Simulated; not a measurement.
# HfSeS (P3m1, No. 156, 3 atoms in the cell; start mp-1224282): properties by level of theory

```tsv
level (code)	equilibrium lattice constant a (Å)	c axis length (Å)	cohesive energy (eV/atom)
LDA	3.611	…	…
PBE	3.711	6.970	5.49
PBEsol	3.648	6.087	…
PBE-D3(BJ)	3.661	…	…
```

**Question.** Complete the blanks.

**Answer.** 
- LDA, c axis length (Å): 5.849
- LDA, cohesive energy (eV/atom): 6.44
- PBEsol, cohesive energy (eV/atom): 5.94
- PBE-D3(BJ), c axis length (Å): 5.935
- PBE-D3(BJ), cohesive energy (eV/atom): 5.83

Caveats: the relaxation could not lower the start's symmetry, so the cell can be a saddle point above a distorted one (LDA, PBE, PBEsol, PBE-D3(BJ)). The program's density-functional and Hartree–Fock values are scalar-relativistic unless marked +SOC, with PAW data made under PBE.

Free atoms are spin-polarised, in the lowest state found; at levels without +SOC their spin–orbit coupling is left out.

Computed values are for the static lattice.

A start named mp-… is a Materials Project structure, which need not be a measured phase.
